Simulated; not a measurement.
# (Zr,Ti)O2: Ti₃Zr₅O₁₆

A 24-atom cell of (Zr,Ti)O2 started in the tetragonal zirconia type structure, site fractions Zr 0.625, Ti 0.375, short-range order +0.11 among the nearest mixed sites of the first mixed sublattice (0 is random, a negative value favours unlike neighbours), space group P1 at the end, its cell sheared by up to 11° against the end member's.

The numbers are results of PBE (plane waves to 420 eV, PAW), not measurements. Spin–orbit coupling is left out; the runs are not spin-polarised; PBE gaps are too small against experiment. Its k-point mesh 5×5×2, Fermi–Dirac width 0.01 eV.

- volume per atom = 11.59 Å³
- O–Zr bonds (within 1.22 times the sum of covalent radii) = 2.177 Å on average, from 2.013 to 2.541 (35)
- O–Ti bonds (within 1.22 times the sum of covalent radii) = 2.050 Å on average, from 1.828 to 2.577 (19)
- check of the structure type = not passed: over a tenth of the atoms count other neighbours than the ideal type within 1.2 times their shortest bond (scaled by covalent radii), so no mixing enthalpy is given
- PBE gap over the mesh and listed points off it = 2.83 eV

```
CELL_PARAMETERS angstrom
      3.62932     3.61811     0.08350
     -3.62060     3.60741     0.48250
     -0.57934     0.83211    10.71330
ATOMIC_POSITIONS crystal
  Zr 0.46421 0.00245 0.22770
  Zr 0.44643 0.94282 0.73627
  Zr 0.96332 0.54373 0.25952
  Ti 0.93127 0.47083 0.77170
  Ti 0.09810 0.00429 0.98726
  Zr 0.02388 0.97879 0.48402
  Ti 0.59472 0.54264 0.00877
  Zr 0.52177 0.51852 0.51698
  O  0.26478 0.73792 0.14384
  O  0.20245 0.68042 0.65708
  O  0.69963 0.33533 0.17759
  O  0.69042 0.29490 0.69581
  O  0.24525 0.71137 0.39551
  O  0.29941 0.73416 0.91369
  O  0.79062 0.31127 0.43588
  O  0.82532 0.29909 0.94587
  O  0.32353 0.22645 0.04884
  O  0.28803 0.18302 0.56594
  O  0.78839 0.80838 0.08677
  O  0.70947 0.80132 0.59780
  O  0.19549 0.21008 0.30808
  O  0.18050 0.18802 0.81368
  O  0.74623 0.81014 0.34809
  O  0.76151 0.74938 0.84391
```
